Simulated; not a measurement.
Data:

```
MgSe
1.0
    3.77327     0.00000     0.00000
    1.88664     3.26775     0.00000
    1.88664    -1.08925     3.18532
Mg Se
1 1
Cartesian
  0.00000   0.00000   0.00000
  1.88664   1.08925   1.59266
```

No spin polarisation.

The values are results of an electronic-structure code, PBEsol, PAW, cutoff 420 eV, without spin-orbit coupling, not measurements. Γ-centred 10×10×10 mesh, Fermi–Dirac width 0.05 eV.

**Question.** Estimate the gap character.

**Answer.** Indirect, Γ → F.

**Question.** What is the computed band gap?

**Answer.** 1.69 eV.

**Question.** What is the computed valence-band top at Γ (three highest levels, from the VBM)?

**Answer.** 0.00, 0.00, -0.34 eV.

The cells carry an imposed strain or load. No phonon test of stability was made. The cell was made from MgSe in the rock salt structure (space group Fm-3m, No. 225) by this change: biaxial strain −2.08 %, plane normal [111], relaxed out of plane.
